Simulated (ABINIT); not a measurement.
## A series of runs on SrIn₂ (P6_3/mmc, 6 atoms in the cell)

```xyz
6
Lattice="5.0445 0.0000 0.0000 -2.5222 4.3686 0.0000 0.0000 0.0000 8.1153" Properties=species:S:1:pos:R:3 pbc="T T T"
Sr     0.0000     0.0000     6.0865
Sr     0.0000     0.0000     2.0288
In     0.0000     2.9124     7.7379
In     2.5222     1.4562     0.3774
In     2.5222     1.4562     3.6802
In     0.0000     2.9124     4.4351
```

Base run A: ABINIT with PBEsol, norm-conserving pseudopotentials (PseudoDojo nc-sr-04 PBEsol standard), self-consistent single point.

Its settings: pseudos = [Sr.upf, In.upf]; ecut = 35 Ha; occopt = 7; tsmear = 0.1 eV; ngkpt = 4 4 3; nshiftk = 1; shiftk = 0 0 0; potentials = PseudoDojo nc-sr-04 PBEsol standard; nband = 46; kptopt = 1; nstep = 100; toldfe = 1e-09 Ha.

The starting cell comes from a database of computed structures (which also holds hypothetical and non-ambient phases and stackings), without a prior relaxation at this level.

ΔF is the free energy per atom less that of run A. All runs keep the same 4 × 4 × 3 k-mesh, which is coarse for a metal, so the small changes in force, pressure and energy at narrow smearing can come from the mesh and needn't hold on a denser one. 

| run | tsmear | ΔF (meV/atom) | pressure (GPa) | largest force (eV/Å) | TS (meV/atom) |
|---|---|---|---|---|---|
| A | 0.1 eV | 0.00 | -1.43 | 0.030 | 1.2 |
| B | 0.002 eV | 1.00 | -1.52 | 0.007 | 0.0 |
| C | 0.01 eV | 0.95 | -1.52 | 0.007 | 0.1 |
| D | 0.025 eV | 0.84 | -1.49 | 0.016 | 0.2 |
| E | 0.05 eV | 0.58 | -1.45 | 0.024 | 0.5 |
| F | 0.15 eV | -0.68 | -1.42 | 0.030 | 2.3 |
| G | 0.2 eV | -1.60 | -1.40 | 0.027 | 4.3 |
| H | 0.3 eV | -4.3 | -1.37 | 0.020 | 10.1 |
| I | 0.5 eV | -14.7 | -1.19 | 0.049 | 37.2 |
| J | 0.8 eV | -49.5 | -0.72 | 0.129 | 127.9 |

Run H against A: The free energy falls by 4.3 meV/atom, the pressure moves little (-1.43 to -1.37 GPa) and the largest force goes from 0.030 to 0.020 eV/Å.

Run J against A: The free energy drops by 49.5 meV/atom, the pressure goes from -1.43 to -0.72 GPa and the largest force goes from 0.030 to 0.129 eV/Å.

Run E against A: The free energy hardly moves (within 1 meV/atom), the pressure moves little (-1.43 to -1.45 GPa) and the largest force goes from 0.030 to 0.024 eV/Å.
